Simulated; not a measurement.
Starting geometry of a relaxation of a model of amorphous Hf10Si10O42 on silicon (001), as a machine-learned potential (CHGNet) left it. It is a model cell: composition and starting density were chosen by hand.

```yaml
crystal:
  lattice:
    - [7.73575, 0.00000, 0.00000]
    - [0.00000, 7.73575, 0.00000]
    - [0.00000, 0.00000, 29.16311]
  atoms:
    - { symbol: Si, position: [0.05169, 0.09158, 0.97867] }
    - { symbol: Si, position: [0.00361, 0.78295, 0.01395] }
    - { symbol: Si, position: [0.50160, 0.18219, 0.01275] }
    - { symbol: Si, position: [0.49808, 0.75718, 0.01578] }
    - { symbol: Si, position: [0.24119, 0.21330, 0.05331] }
    - { symbol: Si, position: [0.24501, 0.73037, 0.05787] }
    - { symbol: Si, position: [0.74950, 0.23008, 0.05795] }
    - { symbol: Si, position: [0.75363, 0.73797, 0.05711] }
    - { symbol: Si, position: [0.24433, 0.98039, 0.10433] }
    - { symbol: Si, position: [0.24149, 0.46999, 0.10091] }
    - { symbol: Si, position: [0.74645, 0.98486, 0.10452] }
    - { symbol: Si, position: [0.74171, 0.48328, 0.10222] }
    - { symbol: Si, position: [0.99465, 0.98734, 0.15112] }
    - { symbol: Si, position: [0.99301, 0.48483, 0.14885] }
    - { symbol: Si, position: [0.49444, 0.98730, 0.15042] }
    - { symbol: Si, position: [0.48991, 0.48467, 0.14865] }
    - { symbol: Si, position: [0.99157, 0.23948, 0.19691] }
    - { symbol: Si, position: [0.99119, 0.73606, 0.19633] }
    - { symbol: Si, position: [0.49133, 0.23914, 0.19666] }
    - { symbol: Si, position: [0.49070, 0.73648, 0.19600] }
    - { symbol: Si, position: [0.24086, 0.24252, 0.24351] }
    - { symbol: Si, position: [0.24100, 0.74154, 0.24273] }
    - { symbol: Si, position: [0.74077, 0.24337, 0.24354] }
    - { symbol: Si, position: [0.74007, 0.74075, 0.24295] }
    - { symbol: Si, position: [0.23925, 0.99159, 0.28943] }
    - { symbol: Si, position: [0.23960, 0.49583, 0.28994] }
    - { symbol: Si, position: [0.73904, 0.99226, 0.28948] }
    - { symbol: Si, position: [0.73858, 0.49559, 0.29051] }
    - { symbol: Si, position: [0.98808, 0.99263, 0.33608] }
    - { symbol: Si, position: [0.99114, 0.50448, 0.33701] }
    - { symbol: Si, position: [0.48856, 0.99406, 0.33601] }
    - { symbol: Si, position: [0.48556, 0.50101, 0.33735] }
    - { symbol: Si, position: [0.00092, 0.24905, 0.37931] }
    - { symbol: Si, position: [0.97986, 0.75291, 0.38667] }
    - { symbol: Si, position: [0.48584, 0.24730, 0.38112] }
    - { symbol: Si, position: [0.47780, 0.75236, 0.38517] }
    - { symbol: Si, position: [0.24098, 0.20258, 0.42756] }
    - { symbol: Si, position: [0.22560, 0.77512, 0.43468] }
    - { symbol: Si, position: [0.74492, 0.31570, 0.41545] }
    - { symbol: Si, position: [0.72383, 0.77611, 0.43141] }
    - { symbol: Hf, position: [0.83339, 0.04902, 0.68027] }
    - { symbol: Hf, position: [0.49498, 0.46913, 0.81530] }
    - { symbol: Hf, position: [0.88762, 0.79920, 0.92921] }
    - { symbol: Hf, position: [0.40192, 0.90033, 0.92549] }
    - { symbol: Hf, position: [0.17243, 0.48329, 0.52326] }
    - { symbol: Hf, position: [0.01535, 0.54277, 0.83989] }
    - { symbol: Hf, position: [0.86006, 0.26838, 0.58378] }
    - { symbol: Hf, position: [0.53669, 0.87949, 0.61584] }
    - { symbol: Hf, position: [0.66680, 0.54251, 0.52872] }
    - { symbol: Hf, position: [0.46223, 0.73301, 0.72421] }
    - { symbol: Si, position: [0.56676, 0.47796, 0.93655] }
    - { symbol: Si, position: [0.95914, 0.92831, 0.81251] }
    - { symbol: Si, position: [0.78703, 0.13910, 0.47646] }
    - { symbol: Si, position: [0.46686, 0.46887, 0.61753] }
    - { symbol: Si, position: [0.77056, 0.42453, 0.74341] }
    - { symbol: Si, position: [0.21056, 0.17897, 0.61673] }
    - { symbol: Si, position: [0.96789, 0.41789, 0.92847] }
    - { symbol: Si, position: [0.31747, 0.06355, 0.79672] }
    - { symbol: Si, position: [0.03619, 0.70047, 0.72311] }
    - { symbol: Si, position: [0.60552, 0.88400, 0.83528] }
    - { symbol: O, position: [0.62913, 0.75616, 0.56443] }
    - { symbol: O, position: [0.72766, 0.06382, 0.61572] }
    - { symbol: O, position: [0.89565, 0.54807, 0.71209] }
    - { symbol: O, position: [0.20280, 0.03844, 0.93763] }
    - { symbol: O, position: [0.98570, 0.76232, 0.77694] }
    - { symbol: O, position: [0.40624, 0.49031, 0.56261] }
    - { symbol: O, position: [0.76058, 0.00487, 0.81307] }
    - { symbol: O, position: [0.45385, 0.64763, 0.64762] }
    - { symbol: O, position: [0.41459, 0.24451, 0.79336] }
    - { symbol: O, position: [0.13092, 0.24845, 0.56764] }
    - { symbol: O, position: [0.10770, 0.07411, 0.80700] }
    - { symbol: O, position: [0.34585, 0.31772, 0.63990] }
    - { symbol: O, position: [0.91954, 0.50087, 0.54864] }
    - { symbol: O, position: [0.71252, 0.94071, 0.47113] }
    - { symbol: O, position: [0.47685, 0.65773, 0.95973] }
    - { symbol: O, position: [0.87128, 0.03813, 0.94800] }
    - { symbol: O, position: [0.64833, 0.83456, 0.88868] }
    - { symbol: O, position: [0.51058, 0.30744, 0.96417] }
    - { symbol: O, position: [0.30807, 0.99477, 0.61207] }
    - { symbol: O, position: [0.62096, 0.88977, 0.68528] }
    - { symbol: O, position: [0.95492, 0.33358, 0.87738] }
    - { symbol: O, position: [0.07403, 0.59711, 0.91349] }
    - { symbol: O, position: [0.04278, 0.31170, 0.97072] }
    - { symbol: O, position: [0.02313, 0.18505, 0.64445] }
    - { symbol: O, position: [0.70930, 0.24027, 0.52735] }
    - { symbol: O, position: [0.56911, 0.49412, 0.73843] }
    - { symbol: O, position: [0.67190, 0.41895, 0.61198] }
    - { symbol: O, position: [0.56728, 0.72920, 0.79867] }
    - { symbol: O, position: [0.23014, 0.63049, 0.71969] }
    - { symbol: O, position: [0.35574, 0.94122, 0.75355] }
    - { symbol: O, position: [0.77825, 0.52396, 0.94255] }
    - { symbol: O, position: [0.53058, 0.46163, 0.88223] }
    - { symbol: O, position: [0.21117, 0.69270, 0.48821] }
    - { symbol: O, position: [0.50435, 0.96735, 0.99042] }
    - { symbol: O, position: [0.41286, 0.97572, 0.84514] }
    - { symbol: O, position: [0.97818, 0.81164, 0.85892] }
    - { symbol: O, position: [0.80272, 0.44980, 0.79894] }
    - { symbol: O, position: [0.00214, 0.86758, 0.69130] }
    - { symbol: O, position: [0.25017, 0.54076, 0.82030] }
    - { symbol: O, position: [0.21587, 0.32371, 0.47564] }
    - { symbol: O, position: [0.78866, 0.22711, 0.72605] }
    - { symbol: O, position: [0.71898, 0.60180, 0.46663] }
```

Computed with PBE, scalar-relativistic without spin-orbit coupling (plane waves to 420 eV, PAW). Sampling: a 2×2×1 Γ-centred mesh; Fermi-Dirac width 0.05 eV; no spin polarisation. The cell may change along c alone.

Cut-offs for bonds: Si-Si 2.60 Å, Si-Hf 2.89 Å, Si-O 2.00 Å, Hf-Hf 3.34 Å, Hf-O 2.86 Å, O-O 1.58 Å. Two cations that share two anions don't count as bonded, nor two that share one unless they lie closer than Si-Si 2.38 Å, Si-Hf 2.81 Å, Hf-Hf 3.25 Å.

Problem. What does the relaxation do?

Solution. The energy falls by 58 meV/atom in 35 steps, and the largest force component goes from 1.75 to 0.019 eV/Å. Self-consistency was reached. The volume changes by +1.8 %, to 1776.5 Å³ (the energy change holds a step of up to some meV/atom where a fresh plane-wave basis is taken at the new cell). Stress components of up to 1.0 GPa stay. Mean coordination at one set of cut-offs (metal atoms count anions alone where O, N, F or Cl are present; crystal and film together): Si 3.84 to 4.00, Hf 5.50 to 5.40, O 2.48 to 2.43. A later run seeded with moments kept them and lay lower, so this end isn't the lowest state found.

Problem. Which 12 atoms move most, and how (Å, apart from the cell's own change and a common shift)?

Solution. 
```
atom     dx     dy     dz
----  -----  -----  -----
O88    0.86  -0.54   0.99
Si1   -0.59   0.48   0.89
Hf43   0.76   0.59   0.00
O64    0.18  -0.61  -0.50
O77    0.51   0.35   0.34
O90    0.60  -0.29   0.21
Si60   0.58  -0.16   0.31
O91   -0.27  -0.50   0.32
O97    0.49  -0.26  -0.23
O85   -0.49   0.22  -0.24
Si58   0.50  -0.22   0.14
O78   -0.47   0.01   0.31
```
